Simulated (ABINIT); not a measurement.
ABINIT run on AlN (Imm2, 2 atoms in the cell): self-consistent single point.

Level of theory: PBEsol, norm-conserving pseudopotentials (PseudoDojo nc-sr-04 PBEsol standard) (plane waves; ABINIT).

The change in words: 1 x 1 x 1 supercell, one N atom moved by 0.02 angstrom along z. Reference geometry:
```yaml
crystal:
  lattice:
    - [0.00000, 2.20095, 2.20095]
    - [2.20095, 0.00000, 2.20095]
    - [2.20095, 2.20095, 0.00000]
  atoms:
    - { symbol: Al, position: [0.00000, 0.00000, 0.00000] }
    - { symbol: N, position: [0.25000, 0.25000, 0.25000] }
```

Reference input (self-consistent single point, DFT, PBEsol, plane waves, norm-conserving pseudopotentials (PseudoDojo nc-sr-04 PBEsol standard)): pseudos = [Al.upf, N.upf]; ecut = 42 Ha; occopt = 3; tsmear = 0.05 eV; ngkpt = 8 8 8; nshiftk = 1; shiftk = 0 0 0; potentials = PseudoDojo nc-sr-04 PBEsol standard; nband = 9; kptopt = 1; nstep = 60; tolvrs = 1e-10. This run's input differs from it in these lines:

```diff
@@ -14,3 +14,3 @@
          0.0000000000    0.0000000000    0.0000000000
-         0.2500000000    0.2500000000    0.2500000000
+         0.2545430000    0.2545430000    0.2454570000
 ecut 42 Ha
```

The program printed (abridged):

```
--- !BeginCycle
solver: {iscf: 7, nstep: 60, nline: 4, wfoptalg: 0, }
tolerances: {tolvrs: 1.00E-10, }
...

     iter   Etot(hartree)      deltaE(h)  residm     vres2
 ETOT  1  -12.602089447046    -1.260E+01 2.150E-01 7.165E+02
 ETOT  2  -12.638194729444    -3.611E-02 2.741E-02 5.818E+02
 ETOT  3  -12.762872504069    -1.247E-01 1.247E-02 1.311E+00
 ETOT  4  -12.763068692263    -1.962E-04 4.050E-03 1.082E-02
 ETOT  5  -12.763069534120    -8.419E-07 4.583E-04 8.905E-04
 ETOT  6  -12.763069652273    -1.182E-07 3.613E-04 3.411E-05
 ETOT  7  -12.763069660858    -8.585E-09 7.536E-05 2.291E-07
 ETOT  8  -12.763069660879    -2.114E-11 3.703E-05 4.556E-08
 ETOT  9  -12.763069660890    -1.013E-11 1.694E-05 2.287E-09
 ETOT 10  -12.763069660890    -3.908E-14 8.326E-06 1.314E-11
 At SCF step   10       vres2   =  1.31E-11 < tolvrs=  1.00E-10 =>converged.

 Cartesian components of stress tensor (hartree/bohr^3)
  sigma(1 1)=  1.11089028E-04  sigma(3 2)=  0.00000000E+00
  sigma(2 2)=  1.11089028E-04  sigma(3 1)=  0.00000000E+00
  sigma(3 3)=  1.13521790E-04  sigma(2 1)=  4.27512987E-05

 ----iterations are completed or convergence reached----

 reduced coordinates (array xred) for    2 atoms
       0.000000000000      0.000000000000      0.000000000000
       0.254543000000      0.254543000000      0.245457000000
 cartesian forces (eV/Angstrom) at end:
    1     -0.00000000000000    -0.00000000000000     0.27805966594176
    2     -0.00000000000000    -0.00000000000000    -0.27805966594176
 frms,max,avg= 1.6053782E-01 2.7805967E-01   0.000E+00  0.000E+00  7.232E-07 e/A
   [... lines left out ...]
 Fermi (or HOMO) energy (hartree) =   0.27148   Average Vxc (hartree)=  -0.39724
   [... lines left out ...]
total_energy        : -1.27630696608895E+01
total_energy_eV     : -3.47300787774385E+02
band_energy         :  1.41510157764841E-01
...

-Cartesian components of stress tensor (GPa)         [Pressure= -3.2922E+00 GPa]
- sigma(1 1)=  3.26835149E+00  sigma(3 2)=  0.00000000E+00
- sigma(2 2)=  3.26835149E+00  sigma(3 1)=  0.00000000E+00
- sigma(3 3)=  3.33992582E+00  sigma(2 1)=  1.25778642E+00

 Calculation completed.
```

The run converged in 10 iterations. Against the reference run the free energy goes up by 1.4 meV/atom, the pressure hardly changes (-3.34 to -3.29 GPa), the largest force goes from 0.000 to 0.278 eV/Å and the gap on the mesh goes from 3.177 to 3.125 eV.

The starting cell has typed, rounded lattice constants, without a prior relaxation at this level. Its lattice was rescaled by up to half a per cent. For this run, on top of that: 1 x 1 x 1 supercell, one N atom moved by 0.02 angstrom along z. With a pressure of about -3 GPa the cell is away from its equilibrium volume at this level.

Cost on one core of a shared machine: roughly 2 min.
